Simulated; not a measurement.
Take K2TiF6 (space group P-3m1, No. 164; a = 5.701 Å, c = 4.603 Å) as the base.

Calculations: plane-wave PAW DFT at the r2SCAN level (unnamed code 500 eV), no SOC.

Before the change:

The band gap is 5.48 eV.

One thing is altered: the cell is scaled by 0.9401 in all directions, atoms relaxed at fixed cell.

Estimate the effect on the band gap.

The band gap rises by 0.09 eV to 5.57 eV.

What happens to the energy relative to the base?

The energy increases by 67 meV/atom.

The cells carry an imposed strain or load. Stability against distortions was not tested. All final runs are without spin polarisation.
